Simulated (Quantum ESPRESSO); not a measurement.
# A self-consistent single point of MgO (Fm-3m, 2 atoms in the cell) with Quantum ESPRESSO

Method: PBE, SSSP 1.1.2 efficiency (PBE) pseudopotentials (plane waves; Quantum ESPRESSO).

Input as run:

```fortran
&control
    calculation = 'scf'
    prefix = 'scf'
    outdir = './work'
    pseudo_dir = './'
    tprnfor = .true.
    tstress = .true.
/
&system
    ibrav = 2
    A = 4.19737000
    nat = 2
    ntyp = 2
    ecutwfc = 55
    ecutrho = 440
    occupations = 'smearing'
    smearing = 'fd'
    degauss = 0.00147
/
&electrons
    conv_thr = 1e-10
    mixing_beta = 0.3
/
ATOMIC_SPECIES
Mg    24.3050  Mg.pbe-n-kjpaw_psl.0.3.0.UPF
O     15.9990  O.pbe-n-kjpaw_psl.0.1.UPF
ATOMIC_POSITIONS crystal
Mg    0.00000000    0.00000000    0.00000000
O     0.50000000    0.50000000    0.50000000
K_POINTS automatic
10 10 10  0 0 0
```

Output, abridged:

```
     file Mg.pbe-n-kjpaw_psl.0.3.0.UPF: wavefunction(s)  3S renormalized
     file O.pbe-n-kjpaw_psl.0.1.UPF: wavefunction(s)  2P renormalized
     G-vector sticks info
     --------------------
     sticks:   dense  smooth     PW     G-vecs:    dense   smooth      PW
     Sum         955     475    151                19579     6855    1243

     bravais-lattice index     =            2
     lattice parameter (alat)  =       7.9319  a.u.
     unit-cell volume          =     124.7580 (a.u.)^3
     number of atoms/cell      =            2
     number of atomic types    =            2
     number of electrons       =         8.00
     number of Kohn-Sham states=            8
     kinetic-energy cutoff     =      55.0000  Ry
     charge density cutoff     =     440.0000  Ry
     scf convergence threshold =      1.0E-10
     mixing beta               =       0.3000
     number of iterations used =            8  plain     mixing
     Exchange-correlation= SLA  PW   PBX  PBC
                           (   1   4   3   4   0   0   0)

     crystal axes: (cart. coord. in units of alat)
               a(1) = (  -0.500000   0.000000   0.500000 )
               a(2) = (   0.000000   0.500000   0.500000 )
               a(3) = (  -0.500000   0.500000   0.000000 )

     reciprocal axes: (cart. coord. in units 2 pi/alat)
               b(1) = ( -1.000000 -1.000000  1.000000 )
               b(2) = (  1.000000  1.000000  1.000000 )
               b(3) = ( -1.000000  1.000000 -1.000000 )

     ./Mg.pbe-n-kjpaw_psl.0.3.0.UPF
     Pseudo is Projector augmented-wave + core cor, Zval =  2.0
     Shape of augmentation charge: PSQ
     Using radial grid of 1129 points,  4 beta functions with:
     Q(r) pseudized with 0 coefficients

     ./O.pbe-n-kjpaw_psl.0.1.UPF
     Pseudo is Projector augmented-wave + core cor, Zval =  6.0
     Shape of augmentation charge: BESSEL
     Using radial grid of 1095 points,  4 beta functions with:
     Q(r) pseudized with 0 coefficients

     atomic species   valence    mass     pseudopotential
     Mg                2.00    24.30500     Mg( 1.00)
     O                 6.00    15.99900     O ( 1.00)

     48 Sym. Ops., with inversion, found

   Cartesian axes

     site n.     atom                  positions (alat units)
         1        Mg     tau(   1) = (   0.0000000   0.0000000   0.0000000  )
         2        O      tau(   2) = (  -0.5000000   0.5000000   0.5000000  )

     number of k points=    47  Fermi-Dirac smearing, width (Ry)=  0.0015
                       cart. coord. in units 2pi/alat
        k(    1) = (   0.0000000   0.0000000   0.0000000), wk =   0.0020000
        k(    2) = (  -0.1000000   0.1000000  -0.1000000), wk =   0.0160000
        k(    3) = (  -0.2000000   0.2000000  -0.2000000), wk =   0.0160000
   [... 44 lines left out ...]

     Dense  grid:    19579 G-vectors     FFT dimensions: (  40,  40,  40)

     Smooth grid:     6855 G-vectors     FFT dimensions: (  27,  27,  27)

     Initial potential from superposition of free atoms

     starting charge       7.9991, renormalised to       8.0000

     Self-consistent Calculation

     iteration #  1     ecut=    55.00 Ry     beta= 0.30
     Davidson diagonalization with overlap
     ethr =  1.00E-02,  avg # of iterations =  3.8

     total energy              =     -75.48504311 Ry
     estimated scf accuracy    <       0.37996557 Ry

     iteration #  2     ecut=    55.00 Ry     beta= 0.30
     Davidson diagonalization with overlap
     ethr =  4.75E-03,  avg # of iterations =  1.2

     total energy              =     -75.53215488 Ry
     estimated scf accuracy    <       0.02407414 Ry

     iteration #  3     ecut=    55.00 Ry     beta= 0.30
     Davidson diagonalization with overlap
     ethr =  3.01E-04,  avg # of iterations =  2.2

     total energy              =     -75.53549516 Ry
     estimated scf accuracy    <       0.00598843 Ry

   [... 8 blocks of this kind left out ...]

     iteration # 12     ecut=    55.00 Ry     beta= 0.30
     Davidson diagonalization with overlap
     ethr =  6.68E-12,  avg # of iterations =  1.0

     total energy              =     -75.53643715 Ry
     estimated scf accuracy    <          3.8E-10 Ry

     iteration # 13     ecut=    55.00 Ry     beta= 0.30
     Davidson diagonalization with overlap
     ethr =  4.76E-12,  avg # of iterations =  1.1

     End of self-consistent calculation

          k = 0.0000 0.0000 0.0000 (   869 PWs)   bands (ev):

   -11.6056   5.7349   5.7349   5.7349  10.5599  21.6117  21.6117  21.6117

          k =-0.1000 0.1000-0.1000 (   881 PWs)   bands (ev):

   -11.4961   5.0810   5.6664   5.6664  11.1870  20.3482  21.8531  21.8531

   [... 45 blocks of this kind left out ...]

     the Fermi energy is     6.5963 ev

!    total energy              =     -75.53643715 Ry
     estimated scf accuracy    <          8.2E-11 Ry
     smearing contrib. (-TS)   =       0.00000000 Ry
     internal energy E=F+TS    =     -75.53643715 Ry

     The total energy is F=E-TS. E is the sum of the following terms:
     one-electron contribution =      -9.15215700 Ry
     hartree contribution      =      10.18612051 Ry
     xc contribution           =      -9.34898454 Ry
     ewald contribution        =     -26.41846308 Ry
     one-center paw contrib.   =     -40.80295304 Ry

     convergence has been achieved in  13 iterations

     Forces acting on atoms (cartesian axes, Ry/au):

     atom    1 type  1   force =     0.00000000    0.00000000    0.00000000
     atom    2 type  2   force =     0.00000000   -0.00000000    0.00000000

     Total force =     0.000000     Total SCF correction =     0.000000

          total   stress  (Ry/bohr**3)                   (kbar)     P=       59.11
   0.00040181  -0.00000000  -0.00000000           59.11       -0.00       -0.00
  -0.00000000   0.00040181   0.00000000           -0.00       59.11        0.00
  -0.00000000   0.00000000   0.00040181           -0.00        0.00       59.11

   JOB DONE.
```

The run converged in 13 iterations.

The starting cell has typed, rounded lattice constants, without a prior relaxation at this level. Its lattice was rescaled by up to half a per cent. With a pressure of about 6 GPa the cell is away from its equilibrium volume at this level.
